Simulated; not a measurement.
# A constructed model of the (111) surface of silicon, 3x3 dimer-adatom-stacking-fault structure (bottom of the slab: one F an atom)

Level of theory: PBE (plane waves to 420 eV, PAW).

Set-up: 61 atoms, 10.1 Å thick at the start with caps and adatoms (thin: gaps and levels are the slab's own); mesh 3x3x1; 0.025 eV smearing; dipole correction on; 18 atoms held, the rest relaxed; held to the start's symmetry, so lower structures may exist; no spin (no spin-polarised run to compare, though such a face may carry moments), no spin-orbit, no U. The slab shows no gap over 0.04 eV on its mesh. It is one candidate, not shown to be the stable structure of the face.

```json
{
  "work_function_of_the_top_face": "4.28 eV",
  "cost": "roughly 30 core-minutes"
}
```
